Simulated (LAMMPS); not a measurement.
Simulation of a melt made from Cu (fcc), 4000 atoms, at 750 K and 0 GPa, brought to that temperature within a few picoseconds.

Model: classical MD, pair style eam/alloy, file AlCu.eam.alloy; code LAMMPS.

```csv
angle (°),"probability per degree, Cu-Cu-Cu"
40.50,0.0000
43.50,0.0003
46.50,0.0019
49.50,0.0064
52.50,0.0134
55.50,0.0208
58.50,0.0240
61.50,0.0211
64.50,0.0147
67.50,0.0092
70.50,0.0055
73.50,0.0037
76.50,0.0034
79.50,0.0043
82.50,0.0058
85.50,0.0077
88.50,0.0090
91.50,0.0092
94.50,0.0083
97.50,0.0070
100.5,0.0057
103.5,0.0055
106.5,0.0066
109.5,0.0089
112.5,0.0117
115.5,0.0145
118.5,0.0159
121.5,0.0152
124.5,0.0127
127.5,0.0096
130.5,0.0070
133.5,0.0048
136.5,0.0036
139.5,0.0029
142.5,0.0023
145.5,0.0020
148.5,0.0017
151.5,0.0016
154.5,0.0014
157.5,0.0015
160.5,0.0018
163.5,0.0027
166.5,0.0037
169.5,0.0045
172.5,0.0046
175.5,0.0037
178.5,0.0014
```

Main features:
- state found: largely crystallised from the undercooled melt; nearly all atoms have solid-like surroundings, though some still move within 60 ps
- most common Cu-Cu-Cu angle: at the 3° bin centred on 58.5°, after smoothing over three bins (mean of all 97°)

Caution: enthalpy drifts during the constant-pressure average: the melt was still crystallising or ageing, so fluctuation values are void. In the fixed-volume run that followed, the pressure fell well below 0 GPa.
